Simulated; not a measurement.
# Effect of uniaxial strain ε_xx = +2.02 % on ZnGeP2

The parent structure is ZnGeP₂ in the chalcopyrite structure (space group I-42d, No. 122; a = 5.500 Å, c = 10.844 Å). Axes: x, y, z lie along a, b, c of the conventional cell.

Modification: uniaxial strain ε_xx = +2.02 %, all other strain components held at zero; the atoms relax in the strained cell.

Level of theory: PBE (plane waves to 420 eV, PAW, no spin-orbit coupling). Settings: 9×9×9 k-points, 0.05 eV Fermi–Dirac smearing.

| quantity | base | changed | shift |
|---|---|---|---|
| volume per atom | 20.50 Å³ | 20.92 Å³ | +0.414 Å³ |
| space group | I-42d (No. 122) | I2_12_12_1 (No. 24) | – |
| shortest interatomic distance | 2.360 Å | 2.371 Å | +0.0118 Å |
| energy relative to the base (free energy F) | 0 meV/atom | +3.1 meV/atom | +3.1 meV/atom |
| pressure (mean of the normal stresses, compression positive) | 0.00 GPa | -1.42 GPa | -1.42 GPa |
| band gap (an upper bound: an edge found on the path is not a true extremum; the base alone) | 1.14 eV | 1.02 eV | -0.127 eV |
| stress (xx, yy, zz, yz, xz, xy; compression positive) | – | (-2.35, -0.94, -0.97, 0.00, 0.00, 0.00) GPa | – |

Stability against distortions was not tested.

The program is a code for electronic structure.
